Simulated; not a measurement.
A periodic model of amorphous C80: The frame is taken from the quench, at a set temperature of 300 K (mean kinetic temperature of the stretch 503 K), run with the CHGNet potential and a short-range wall. The volume is set by the preparation, not predicted. It is a model cell: composition and starting density were chosen by hand, and all elements were melted together. The stretch lasted under a few ps.

```xyz
80
Lattice="8.9129 0.0000 0.0000 0.0000 8.9129 0.0000 0.0000 0.0000 8.9129" Properties=species:S:1:pos:R:3 pbc="T T T"
C      0.6719     4.9887     0.5592
C      5.4446     4.6285     7.8841
C      5.1552     0.6675     6.1047
C      2.6737     6.4578     0.1489
C      8.2966     6.2203     8.0095
C      0.9080     2.5312     5.1138
C      8.0149     8.7273     6.7582
C      0.7070     6.0280     1.6725
C      0.0760     1.3382     4.8884
C      2.8843     4.1863     6.0900
C      4.5916     7.3870     5.3642
C      7.3711     3.6035     1.8805
C      8.1478     3.4800     3.0361
C      8.8790     7.2499     1.2101
C      1.2674     2.6116     6.4915
C      6.2607     4.3068     6.7037
C      8.3883     4.9776     8.8720
C      4.5715     8.2689     6.4620
C      6.0502     1.6550     2.5690
C      5.6463     0.5174     4.7995
C      7.3014     3.7169     4.1766
C      1.9758     6.7294     1.4115
C      5.6243     8.4042     1.9282
C      3.2189     2.3677     2.0598
C      2.4926     4.3699     4.7996
C      1.3082     8.1030     8.0577
C      8.2000     8.2665     3.5373
C      1.9319     2.1925     1.8011
C      5.3312     8.0800     4.3127
C      8.5304     5.9054     4.0853
C      8.6197     0.9543     6.2995
C      3.6793     5.3365     6.3466
C      6.8295     8.4057     1.3963
C      5.1328     7.6568     3.0153
C      5.7940     3.0572     6.0129
C      8.9043     7.4904     8.5927
C      8.4055     1.0822     0.9112
C      7.2972     4.3546     0.6778
C      1.1813     2.7193     0.7186
C      3.2222     5.5110     4.2017
C      2.6400     7.5539     8.2001
C      4.0253     6.0803     5.2587
C      7.9098     8.5406     8.1571
C      3.5333     5.7171     2.8859
C      3.5919     8.3358     7.5161
C      6.3852     2.7674     4.7541
C      5.0545     0.7645     2.0753
C      4.0265     6.9408     2.5590
C      4.3196     5.3131     7.5978
C      0.0135     1.0254     2.2606
C      2.5997     3.0338     6.7854
C      0.5143     4.0102     3.2815
C      1.5228     0.5471     7.6202
C      0.5587     1.6376     7.3594
C      4.9186     1.9882     6.5592
C      3.7931     3.3118     1.1245
C      1.4119     0.9779     2.3450
C      6.1006     2.9526     1.9703
C      3.5570     1.9789     7.1029
C      1.5520     4.0030     0.4869
C      3.4234     5.3687     8.7816
C      7.1730     5.1513     6.1147
C      8.2493     7.2934     4.5251
C      1.3408     3.5689     4.3139
C      7.7669     6.3235     6.7936
C      7.3423     0.2970     0.3745
C      8.5450     0.7360     3.6732
C      2.5727     0.1067     2.3645
C      2.9857     4.2048     0.5634
C      0.2451     1.8771     0.0009
C      5.1488     3.4937     1.0840
C      5.8924     4.3817     0.2868
C      7.9932     7.8187     2.0604
C      2.9183     0.7125     7.4294
C      7.6770     4.8749     4.8486
C      2.7485     7.6588     2.2215
C      6.0447     1.6153     4.0131
C      8.0468     7.5212     5.9851
C      0.3559     5.3804     3.0418
C      3.7266     1.0542     2.3349
```

Level of theory: PBE-D3(BJ), scalar-relativistic without spin-orbit coupling (plane waves to 420 eV, PAW). Sampling: one k-point at (1/4, 1/4, 1/4); Fermi-Dirac width 0.05 eV; no spin polarisation.

Question: What static pressure (without the ions' kinetic part) does the frame have on this sampling and cutoff?

Answer: 11.40 GPa

Question: Which atoms bear the largest forces, and how large is the r.m.s. force component?

Answer: C17 (6.78 eV/Å along [-0.98, 0.15, -0.10]), C28 (4.96 eV/Å along [-0.95, -0.31, -0.06]), C19 (4.09 eV/Å along [-0.44, 0.82, 0.37]), C79 (4.01 eV/Å along [0.01, 0.92, -0.38]), C24 (3.79 eV/Å along [0.91, 0.16, -0.39]), C49 (3.65 eV/Å along [-0.19, -0.21, 0.96]), C56 (3.64 eV/Å along [0.34, -0.59, 0.73]), C25 (3.61 eV/Å along [-0.63, -0.14, -0.77]). The r.m.s. component is 1.45 eV/Å.
